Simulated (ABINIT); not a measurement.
Short convergence ladders for ZrO2 (I4mm, 3 atoms in the cell)

```xyz
3
Lattice="0.0000 2.5577 2.5577 2.5577 0.0000 2.5577 2.5577 2.5577 0.0000" Properties=species:S:1:pos:R:3 pbc="T T T"
Zr     0.0000     0.0000     0.0500
O      1.2789     1.2789     1.2789
O      3.8366     3.8366     3.8366
```

Base method: PBE, PAW (JTH v2.0 PBE PAW) (plane waves; ABINIT).

Base settings: pseudos = [Zr.GGA_PBE-JTH.xml, O.GGA_PBE-JTH.xml]; ecut = 48 Ry; pawecutdg = 96 Ry; pawxcdev = 0; ixc = 11; occopt = 3; tsmear = 0.00036749 Ha; ngkpt = 4 4 4; nshiftk = 1; shiftk = 0 0 0.

The count of work is k-points × plane waves × bands × iterations; it is no time. 

**Shifted k-point meshes**

In this ladder: shiftk = 0.5 0.5 0.5.

Shifted meshes do not hold Γ, so a gap read on them misses any band edge there.

Only quantities that move along the ladder and can be compared are tabulated.

| ngkpt | free energy less the last step's (meV/atom) | pressure (GPa) | largest difference of a force vector from the last step's (eV/Å) | gap on the mesh (eV) | count of work / last |
|---|---|---|---|---|---|
| 2 2 2 | -22.92 | -0.94 | 0.040 | 5.110 | 0.0050 |
| 3 3 3 | -1.37 | -0.44 | 0.004 | 4.319 | 0.017 |
| 4 4 4 | -0.18 | -0.43 | 0.001 | 3.928 | 0.033 |
| 5 5 5 | -0.02 | -0.43 | 0.000 | 3.722 | 0.065 |
| 6 6 6 | -0.01 | -0.43 | 0.000 | 3.602 | 0.11 |
| 8 8 8 | 0.00 | -0.43 | 0.000 | 3.477 | 0.24 |
| 10 10 10 | 0.01 | -0.42 | 0.000 | 3.416 | 0.46 |
| 12 12 12 | 0.00 | -0.43 | 0.000 | 3.383 | 0.79 |
| 13 13 13 | 0.00 | -0.43 | 0.000 | 3.372 | 1.0 |

Coarsest ngkpt that holds the pressure within 0.1 GPa of the last step, with all finer ones: 3 3 3, at 0.017 of the last step's count of work; the step before is off by 0.51 GPa.

Coarsest ngkpt that holds the forces within 0.005 eV/Å of the last step, with all finer ones: 3 3 3, at 0.017 of the last step's count of work; the step before is off by 0.040 eV/Å.

**The width of Fermi-Dirac smearing**

The mesh stays at the base's, so the ladder's end is converged at best in this setting alone.

Only quantities that move along the ladder and can be compared are tabulated.

| tsmear | free energy less the last step's (meV/atom) | pressure (GPa) | largest difference of a force vector from the last step's (eV/Å) |
|---|---|---|---|
| 0.0367493 Ha | -217.37 | 7.12 | 0.107 |
| 0.0183747 Ha | -9.62 | 0.17 | 0.009 |
| 0.00734986 Ha | -0.01 | -0.43 | 0.000 |
| 0.00367493 Ha | 0.00 | -0.43 | 0.000 |
| 0.00073499 Ha | 0.00 | -0.43 | 0.000 |

Widest tsmear that holds the pressure within 0.2 GPa of the last step, with all finer ones: 0.00734986 Ha; the step before is off by 0.60 GPa.

Widest tsmear that holds the forces within 0.005 eV/Å of the last step, with all finer ones: 0.00734986 Ha; the step before is off by 0.009 eV/Å.

Widest tsmear that holds the free energy within 5 meV/atom of the last step, with all finer ones: 0.00734986 Ha; the step before is off by 9.6 meV/atom.

**The setting tolerance**

The mesh stays at the base's, so the ladder's end is converged at best in this setting alone.

Only quantities that move along the ladder and can be compared are tabulated.

| toldfe | pressure (GPa) |
|---|---|
| 0.0001 Ha | 0.00 |
| 1e-05 Ha | -0.49 |
| 1e-06 Ha | -0.43 |
| 1e-07 Ha | -0.43 |
| 1e-08 Ha | -0.43 |
| 1e-09 Ha | -0.43 |
| 1e-10 Ha | -0.43 |

Coarsest toldfe that holds the pressure within 0.1 GPa of the last step, with all finer ones: 1e-05 Ha; the step before is off by 0.43 GPa.

On the base run: the starting cell has typed, rounded lattice constants, without a prior relaxation at this level. Its lattice was rescaled by up to half a per cent. One atom was moved a little off its site on purpose.

Left out of this page: 5 runs of the series outside the window shown, repeating another row's setting, or not comparable.
